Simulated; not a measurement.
Model: alpha-Al2O3(0001), fully hydroxylated, (sqrt3 x sqrt3)R30 cell, 3 oxygen layers, lowest OH layer fixed; cell 8.3 x 8.3 Å at 120°; about 4 Å thick over its heavy atoms, 18 atoms held. The numbers are results of PBE-D3(BJ) (plane waves to 420 eV, PAW), not measurements. k mesh 1 x 1 x 1. The slab states were run without spin polarisation. Results hold for this slab, coverage and mesh. All energies are electronic energies at 0 K, without vibrations. Relaxed states are local minima reached from one prepared geometry each.

Two relaxed structures of one slab, with only part of its atoms listed (some surface and deeper atoms are left out). First:

```csv
atom,x (Å),y (Å),z (Å)
O(0),-6.477,5.477,6.161
O(1),-1.751,2.851,6.110
O(2),-4.134,-1.234,6.133
O(3),-4.001,4.497,6.727
O(4),-6.358,0.063,6.158
O(5),-1.605,0.045,6.182
O(6),-1.623,5.339,6.215
O(7),-4.063,1.316,6.144
O(8),-6.454,2.834,6.144
Al(9),-2.468,1.398,5.322
Al(10),-4.842,5.579,5.368
Al(11),-0.017,5.567,5.296
Al(13),-2.300,4.103,4.822
Al(14),-4.825,0.027,4.963
O(15),-0.931,1.375,4.014
O(16),-3.165,2.695,4.017
O(17),-5.537,-1.483,4.020
O(19),-0.719,4.242,3.976
O(20),-3.163,0.115,4.007
O(21),-3.298,5.479,4.090
O(22),-5.716,1.397,4.004
H(48),-6.475,5.228,7.103
H(49),-0.776,2.793,6.206
H(50),-3.185,7.156,6.321
H(51),-3.167,5.040,6.776
H(52),-5.936,0.169,7.024
H(53),-1.436,0.195,7.124
H(54),-1.380,4.749,6.952
H(55),-4.587,2.133,6.195
Al(a0),-4.223,4.317,8.574
Cl(a1),-3.797,6.252,9.338
Cl(a2),-2.890,2.825,9.247
Cl(a3),-6.323,3.855,8.962
```

Second:

| atom | x (Å) | y (Å) | z (Å) |
|---|---|---|---|
| O(0) | -6.361 | 5.415 | 6.230 |
| O(1) | -1.743 | 2.811 | 6.213 |
| O(2) | -4.040 | -1.266 | 6.137 |
| O(3) | -3.789 | 4.250 | 6.207 |
| O(4) | -6.204 | 0.073 | 6.154 |
| O(5) | -1.556 | 0.060 | 6.136 |
| O(6) | -1.555 | 5.436 | 6.176 |
| O(7) | -3.906 | 1.586 | 6.450 |
| O(8) | -6.410 | 2.800 | 6.112 |
| Al(9) | -2.417 | 1.391 | 5.278 |
| Al(10) | -4.757 | 5.469 | 5.372 |
| Al(11) | 0.008 | 5.523 | 5.310 |
| Al(13) | -2.392 | 4.189 | 4.963 |
| Al(14) | -4.837 | -0.105 | 4.869 |
| O(15) | -0.920 | 1.363 | 4.036 |
| O(16) | -3.130 | 2.668 | 4.028 |
| O(17) | -5.557 | -1.531 | 4.023 |
| O(19) | -0.739 | 4.231 | 4.028 |
| O(20) | -3.180 | 0.121 | 4.039 |
| O(21) | -3.290 | 5.535 | 4.015 |
| O(22) | -5.657 | 1.356 | 4.025 |
| H(48) | -6.264 | 5.064 | 7.133 |
| H(49) | -0.797 | 2.790 | 6.455 |
| H(50) | -3.063 | 6.952 | 6.061 |
| H(51) | -3.707 | 7.383 | 7.830 |
| H(52) | -5.889 | 0.182 | 7.062 |
| H(53) | -1.536 | -0.024 | 7.104 |
| H(54) | -1.594 | 5.132 | 7.102 |
| H(55) | -4.706 | 2.050 | 6.089 |
| Al(a0) | -3.402 | 3.119 | 7.493 |
| Cl(a1) | -3.093 | 7.759 | 8.943 |
| Cl(a2) | -1.919 | 3.622 | 8.989 |
| Cl(a3) | -5.232 | 3.206 | 8.780 |

Question: Which bonds form, break or change markedly between them, and what is the energy change?

Answer: 
| pair | first (Å) | second (Å) | change |
|---|---|---|---|
| O(1)-Al(a0) | 3.79 | 2.12 | forms |
| O(3)-Al(13) | 2.58 | 1.87 | forms |
| O(3)-H(51) | 1.00 | 3.53 | breaks |
| O(7)-Al(14) | 1.91 | 2.49 | breaks |
| O(7)-Al(a0) | 3.87 | 1.92 | forms |
| H(51)-Cl(a1) | 2.90 | 1.33 | forms |
| Al(a0)-Cl(a1) | 2.12 | 3.93 | breaks |
Energy change -0.28 eV.
